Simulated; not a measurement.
Worked example: self-consistent single point of Cs2RbAlBr6 (Fm-3m, 10 atoms in the cell) in the unnamed code.

Method of the run: HSE06, default PAW files made with PBE (plane waves; the unnamed code).

```xyz
10
Lattice="0.0000 5.8809 5.8809 5.8809 0.0000 5.8809 5.8809 5.8809 0.0000" Properties=species:S:1:pos:R:3 pbc="T T T"
Cs     8.8214     8.8214     8.8214
Cs     2.9405     2.9405     2.9405
Rb     5.8809     5.8809     5.8809
Al     0.0000     0.0000     0.0000
Br     2.5590     5.8809     5.8809
Br     9.2028     5.8809     5.8809
Br     5.8809     2.5590     5.8809
Br     5.8809     9.2028     5.8809
Br     5.8809     5.8809     2.5590
Br     5.8809     5.8809     9.2028
```

Reference input (self-consistent single point, DFT, HSE06, plane waves, default PAW files made with PBE): basis.ecutwfc = 420 eV; kpoints.mp_grid.grid = 2 2 2; hamiltonian.xc = hse06; hamiltonian.pseudopotentials = {kind: paw} (the program's default PAW files); scf.occupations.method = fixed. This run's input differs from it in these lines:

Unnamed-code input:
```diff
@@ -17,3 +17,3 @@
 basis:
-  ecutwfc: 420.0 eV
+  ecutwfc: 250.0 eV
 kpoints:
```

The program printed (abridged):

```
   [... inner SCF lines left out ...]
SCF 1 stopped early in 3 iterations: F = -31859.436222 eV  dr2 = 5.45e-4
Functional: x = pbe(κ = 0.804, μ = 0.2195149727645171) + 0.25 (exact − pbe) at short range (hse, ω = 0.20786987370883472 Å⁻¹), c = pbe(β = 0.06672455060314922); HSE06 as pw.x's `hse` composes it (authors' and Libxc's form: `xc: wpbeh`)
Exchange kernel: α = 0.2500, screened, ω = 0.2079 Å⁻¹, Wigner–Seitz truncation, v(0) = 1031.8434 eV·Å³, q-mesh 2×2×2, nearest image of the exchange supercell L = 16.63 Å, pair-density grid 30×30×30, without the augmentation charges, whose exchange [...]
   [... lines left out ...]
hybrid outer 2: dexx = +5.104e-7 eV, tail = 1.64e-8 eV, Δε = 1.77e-3 eV (about 4.15e-5 eV left of the loop's levels), ΔF = 1.00e-2 eV/Å (tail 1.88e-3)
Exchange kernel: α = 0.2500, screened, ω = 0.2079 Å⁻¹, Wigner–Seitz truncation, v(0) = 1031.8434 eV·Å³, q-mesh 2×2×2, nearest image of the exchange supercell L = 16.63 Å, pair-density grid 30×30×30, without the augmentation charges, whose exchange [...]
SCF 4 converged in 2 iterations: F = -31884.195938 eV  dr2 = 8.50e-11
hybrid outer 3: dexx = +3.953e-10 eV, tail = 2.04e-10 eV, Δε = 4.42e-5 eV (about 4.93e-6 eV left of the loop's levels), ΔF = 4.51e-5 eV/Å (tail 8.82e-5)
hybrid SCF converged: 3 outer / 12 inner (+3 warm-up), last move |dexx| = 3.95e-10 eV, tail = 2.04e-10 eV
Stability not checked (fock_operator)
Free energy (F): -31884.195938 eV
Frozen-core exchange: fock
Internal energy: -31884.195938 eV  (E = F + TS)
E sigma→0 (E₀):  -31884.195938 eV
Fermi energy:    0.721510 eV
--- Forces (eV/Å), atoms counted from 1 ---
  atom   1  Cs     0.00000000     0.00000000     0.00000000
  atom   2  Cs     0.00000000     0.00000000     0.00000000
  atom   3  Rb     0.00000000    -0.00000000     0.00000000
  atom   4  Al    -0.00000000     0.00000000     0.00000000
   [... lines left out ...]
  atom  10  Br     0.00000000    -0.00000000     0.28129055
--- Stress (GPa, compression-positive) ---
       -1.051986      -0.000000      -0.000000
        0.000000      -1.051986       0.000000
        0.000000      -0.000000      -1.051986
  P = ⅓ Tr σ = -1.0520 GPa (-10.520 kbar)
  The stress holds the Pulay correction. Without it, at fixed plane waves, as pw.x and ABINIT print it: P = -3.7368 GPa
```

The run converged, with 15 iterations in all over 4 SCF loops. Against the reference run the free energy goes up by 118 meV/atom, the pressure hardly changes (-1.08 to -1.05 GPa), the largest force goes from 0.301 to 0.281 eV/Å and the gap on the mesh goes from 4.250 to 4.261 eV.

The starting cell comes from a database of computed structures (which also holds hypothetical and non-ambient phases and stackings), without a prior relaxation at this level. Its lattice was rescaled by a random factor within 2.5 % of one. The unnamed code's pressure includes its estimate of the finite-basis (Pulay) stress. Without the estimate this run gives -3.74 GPa. The cutoff lies below the one recommended for these files.

Cost on one core of a shared machine: roughly 30 s.
